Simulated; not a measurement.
```
CELL_PARAMETERS angstrom
      4.39963     0.00000     0.00000
      0.00000     6.20110     0.00000
      0.00000     0.00000    30.66012
ATOMIC_POSITIONS crystal
  Al 0.00000 0.98153 0.99808
  Sb 0.50000 0.23050 0.00126
  Al 0.50000 0.48219 0.07242
  Sb 0.00000 0.73270 0.07081
  Al 0.00000 0.98158 0.14317
  Sb 0.50000 0.23181 0.14392
  Al 0.50000 0.48227 0.21546
  Sb 0.00000 0.73264 0.21546
  Al 0.00000 0.98158 0.28775
  Sb 0.50000 0.23181 0.28700
  Al 0.50000 0.48219 0.35850
  Sb 0.00000 0.73270 0.36011
  Al 0.00000 0.98153 0.43284
  Sb 0.50000 0.23050 0.42966
  In 0.50000 0.51650 0.50258
  As 0.00000 0.76620 0.50114
  In 0.00000 0.01983 0.57254
  As 0.50000 0.26801 0.57376
  In 0.50000 0.51978 0.64463
  As 0.00000 0.76863 0.64395
  In 0.00000 0.01894 0.71546
  As 0.50000 0.26762 0.71546
  In 0.50000 0.51978 0.78629
  As 0.00000 0.76863 0.78697
  In 0.00000 0.01983 0.85839
  As 0.50000 0.26801 0.85716
  In 0.50000 0.51650 0.92834
  As 0.00000 0.76620 0.92978
```

All values below come from PBE (plane waves to 420 eV, PAW). Scalar-relativistic, without spin–orbit coupling; with elements this heavy it can move edges by tenths of an eV. Its k-point mesh 7×5×1, Fermi–Dirac width 0.01 eV.

**Question.** This cell holds two materials in layers. Name them, and give its gap.

**Answer.** A (110) superlattice of 7 layers of AlSb and 7 of InAs (both in the zinc blende type), in-plane lattice that of GaSb; the cell holds Al7Sb7In7As7; the substrate's cell, relaxed on its own mesh, departs from cubic by 0.3 %.
```
Quantity                                                                                           Value
-----------------------------------------------------------------------  -------------------------------
strain of bulk AlSb held on this lattice, in plane and along the normal  -0.05 and -0.38 %, then +0.17 %
strain of bulk InAs held on this lattice, in plane and along the normal  +0.57 and +0.23 %, then -0.22 %
PBE gap of the superlattice over the mesh and listed points off it                               0.11 eV
```
